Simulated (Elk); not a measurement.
```yaml
crystal:
  lattice:
    - [0.00000, 3.23089, 3.23089]
    - [3.23089, 0.00000, 3.23089]
    - [3.23089, 3.23089, 0.00000]
  atoms:
    - { symbol: La, position: [0.00000, 0.00000, 0.00000] }
    - { symbol: Te, position: [0.50000, 0.50000, 0.50000] }
```

Method: PBEsol, all-electron FP-LAPW, Elk's shipped species files, APW+lo basis with extra local orbitals run with Elk.

The set-up and first iterations of an Elk log for LaTe (Fm-3m, 2 atoms in the cell):

```
│ Elk code version 10.2.4 │

All units are atomic (Hartree, Bohr, etc.)

│ Ground-state run starting from atomic densities │

Lattice vectors :
   0.000000000       6.105504798       6.105504798
   6.105504798       0.000000000       6.105504798
   6.105504798       6.105504798       0.000000000

Unit cell volume      :    455.1921106
Brillouin zone volume :   0.5449352212

Muffin-tin inner radius fraction :   0.1000000000E-01

Nuclei treated as point charges

Species :    1 (La)
 parameters loaded from : La.in
 name : lanthanum
 nuclear charge    :   -57.00000000
 electronic charge :    57.00000000
 atomic mass :    253209.2364
 muffin-tin radius :    2.800000000
 number of radial points in muffin-tin :    697
 atomic positions (lattice), magnetic fields (Cartesian) :
   1 :   0.00000000  0.00000000  0.00000000    0.00000000  0.00000000  0.00000000

Species :    2 (Te)
 parameters loaded from : Te.in
 name : tellurium
   [... lines left out ...]
 using average radius
Maximum |G+k| for APW functions       :    2.962962963
Maximum (1/2)|G+k|²                   :    4.389574760
Maximum |G| for potential and density :    16.00000000
 potential will be trimmed for |G| > 2 gkmax
Constant for pseudocharge density :   11
Radial integration step length :    4

G-vector grid sizes :     45    45    45
Number of G-vectors :    31283

Maximum angular momentum used for
 APW functions                      :    8
 outer part of muffin-tin           :    6
 inner part of muffin-tin           :    2

Total nuclear charge    :   -109.0000000
Total core charge       :    82.00000000
Total valence charge    :    27.00000000
Total excess charge     :    0.000000000
Total electronic charge :    109.0000000

Effective Wigner radius, rₛ :   0.9989870835

Number of empty states         :    8
Total number of valence states :   22
Total number of core states    :   82

Conduction state local-orbitals added automatically
Total number of local-orbitals :  158

Exchange-correlation functional :     22     0     0
 PBEsol, Phys. Rev. Lett. 100, 136406 (2008)
 gradient requirement :    1
 generalised gradient approximation (GGA)

Smearing type :    3
 Fermi-Dirac
Smearing width :   0.3674930000E-02
Effective electronic temperature (K) :    1160.451112

Mixing type :    3
 Broyden mixing, J. Phys. A: Math. Gen. 17, L317 (1984)

Kohn-Sham potential initialised from atomic data
│ Self-consistent loop started │
│ Loop number : 1 │
 total energy                :     -15303.0626557
│ Loop number : 2 │
 total energy                :     -15302.9334680
RMS change in Kohn-Sham potential (target) :   0.1108634806     (  0.3700000000E-15)
Absolute change in total energy (target)   :   0.1291876593     (  0.3700000000E-13)
│ Loop number : 3 │
 total energy                :     -15302.2193183
RMS change in Kohn-Sham potential (target) :   0.1053802787     (  0.3700000000E-15)
Absolute change in total energy (target)   :   0.7464466661     (  0.3700000000E-13)
│ Loop number : 4 │
 total energy                :     -15295.2053099
RMS change in Kohn-Sham potential (target) :   0.5067035499E-01 (  0.3700000000E-15)
Absolute change in total energy (target)   :    7.200620030     (  0.3700000000E-13)
│ Loop number : 5 │
 total energy                :     -15290.7695104
RMS change in Kohn-Sham potential (target) :   0.1639941270E-01 (  0.3700000000E-15)
Absolute change in total energy (target)   :    6.235954505     (  0.3700000000E-13)
│ Loop number : 6 │
 total energy                :     -15289.1494992
RMS change in Kohn-Sham potential (target) :   0.3935162070E-02 (  0.3700000000E-15)
Absolute change in total energy (target)   :    3.178999806     (  0.3700000000E-13)
│ Loop number : 7 │
 total energy                :     -15288.6378322
RMS change in Kohn-Sham potential (target) :   0.9484718349E-04 (  0.3700000000E-15)
   [... lines left out ...]
```

Question: How does the run end?

Answer: The run ended unconverged after 100 iterations. The thresholds are the reason: the total energy is steady at -15288.63194 Ha over the last loops, but double precision can't resolve a change of 3.7e-14 Ha in an energy of this size. The energy is usable to the digits that hold still; looser thresholds would have let the run stop normally. The log goes on:

```
 total energy                :     -15288.6319398
RMS change in Kohn-Sham potential (target) :   0.3489730181E-08 (  0.3700000000E-15)
   [... lines left out ...]
RMS change in Kohn-Sham potential (target) :   0.3516794547E-08 (  0.3700000000E-15)
Absolute change in total energy (target)   :   0.1253338269E-06 (  0.3700000000E-13)
│ Loop number : 98 │
 total energy                :     -15288.6319407
RMS change in Kohn-Sham potential (target) :   0.3254988852E-08 (  0.3700000000E-15)
Absolute change in total energy (target)   :   0.8865899872E-06 (  0.3700000000E-13)
│ Loop number : 99 │
 total energy                :     -15288.6319406
RMS change in Kohn-Sham potential (target) :   0.3173474060E-08 (  0.3700000000E-15)
Absolute change in total energy (target)   :   0.1960834197E-06 (  0.3700000000E-13)
│ Loop number : 100 │
Reached self-consistent loops maximum

Energies :
 Fermi                       :     0.302283026641
 total energy                :     -15288.6319406

Density of states at Fermi energy :    32.08323670
 (states/Hartree/unit cell)

Estimated indirect band gap :   0.1036583023E-01
 from k-point      5 to k-point      1
Estimated direct band gap   :   0.5181612502E-01
 at k-point      5

Charges :
 core                        :    82.00000000
 valence                     :    27.00000000
 interstitial                :    4.345932402
 muffin-tins (core leakage)
  species :    1 (La)
   atom    1                 :    54.55958568     (  0.2259183039E-03)
  species :    2 (Te)
   atom    1                 :    50.09448192     (  0.4094992575E-03)
 total in muffin-tins        :    104.6540676
 total calculated charge     :    108.9989312
 total charge                :    109.0000000
 error                       :   0.1068849183E-02

│ Self-consistent loop stopped │
```

The band gaps that the log estimates aren't real gaps. With 27 valence electrons, an odd number, and no spin polarisation, the crystal is a metal in this run; the estimates only reflect level spacings on the coarse k-mesh.

The starting cell comes from a database of computed structures (which also holds hypothetical and non-ambient phases and stackings), without a prior relaxation at this level. Its lattice was rescaled by up to half a per cent. Spin-orbit coupling is off. Values depend on the basis (sphere radii, cutoffs, local orbitals), which need not be converged.

The run was DFT, PBEsol, all-electron FP-LAPW, Elk's shipped species files, APW+lo basis with extra local orbitals. Main settings of its input:

- xctype = 22
- rgkmax = 8
- swidth = 0.00367493 Ha
- ngridk = 4 4 4
- gmaxvr = 16 1/bohr
- nxlo = 2
- lorbcnd = true
- lmaxi = 2
- epspot = 3.7e-16 Ha
- epsengy = 3.7e-14 Ha
- maxscl = 100
